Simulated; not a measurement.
Pressure series in La2O3

Take La$_{2}$O$_{3}$ (space group P-3m1, No. 164; a = 3.9403 Å, c = 6.1880 Å) as the base.

Cell and atoms are relaxed at each pressure.

Levels (PAW): PBE (420 eV, no spin-orbit coupling); r2SCAN (500 eV, no spin-orbit coupling).

The base cell above is that of PBE; each level relaxes its own structures.

```tsv
case	shift of the gap caused by the change, PBE	shift of the gap caused by the change, r2SCAN
pressure −2 GPa	-0.02 eV	-0.01 eV
pressure −1 GPa	-0.01 eV	0.00 eV
pressure 0.9 GPa	+0.01 eV	0.00 eV
pressure 2.1 GPa	+0.02 eV	[?]
pressure 4.5 GPa	+0.03 eV	[?]
pressure 9 GPa	+0.03 eV	-0.02 eV
pressure 15 GPa	0.00 eV	-0.06 eV
pressure 22.5 GPa	-0.05 eV	[?]
pressure 30 GPa	-0.10 eV	[?]
```

Problem. Complete the table.

Solution. 
- pressure 2.1 GPa, shift of the gap caused by the change, r2SCAN: 0.00 eV
- pressure 4.5 GPa, shift of the gap caused by the change, r2SCAN: 0.00 eV
- pressure 22.5 GPa, shift of the gap caused by the change, r2SCAN: -0.11 eV
- pressure 30 GPa, shift of the gap caused by the change, r2SCAN: -0.15 eV

The two levels differ by at most about 0.06 eV. They don't put the cases in the same order: at 9 GPa the gap is wider than at zero pressure in PBE, but narrower in r2SCAN. Both narrow it at 22.5 and 30 GPa.

Load acts through the strain it causes; cell and atoms are relaxed under it. No phonon test of stability was made. Competing high-pressure phases were not computed.
